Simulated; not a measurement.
By hand: formation energy of SiC4 (Pn-3m) from the elements

This concerns the formation energy of SiC4 (Pn-3m) from the elements. Reaction: Si (diamond) + 4 C (graphite) → SiC4 (Pn-3m). A negative value means that the right-hand side lies lower. The value is per atom of the solid.

SiC4 (Pn-3m), 10 atoms in the cell; this is a structure built by hand that this text hasn't matched to a measured one. Conventional cell: a = 5.610 Å, b = 5.610 Å, c = 5.610 Å, α = 90.00°, β = 90.00°, γ = 90.00°.

Setting: static, neutral cells (PAW) whose structures rest at the PBE+D3(BJ) level. The program runs with its default PAW set. Other levels take these structures. The lattices are those relaxed with PBE+D3(BJ), so at other levels the solids can be strained, which adds to the spread.

Total energies of the cells in eV, at zero smearing width. They compare only within one column; the weights balance every element.

```
cell          atoms  weight   PBE+D3(BJ)       PBEsol
------------  -----  ------  -----------  -----------
SiC4 (Pn-3m)     10      +1  -3272.14080  -3207.00245
Si (diamond)      2      −1  -1272.24291  -1242.98375
C (graphite)      4      −2  -1004.33912   -986.75221
```

PBE+D3(BJ): (-3272.14080) − (-1272.24291) − 2 × (-1004.33912) = 8.780 eV; dividing by 10 atoms gives 0.88 eV/atom.

PBEsol: (-3207.00245) − (-1242.98375) − 2 × (-986.75221) = 9.486 eV; dividing by 10 atoms gives 0.95 eV/atom.

What follows from the PBE+D3(BJ) value: A formula unit of SiC4 has 5 atoms, so it forms with 0.8780 × 5 = 4.390 eV, or 423.6 kJ/mol at 96.485 kJ/mol per eV.
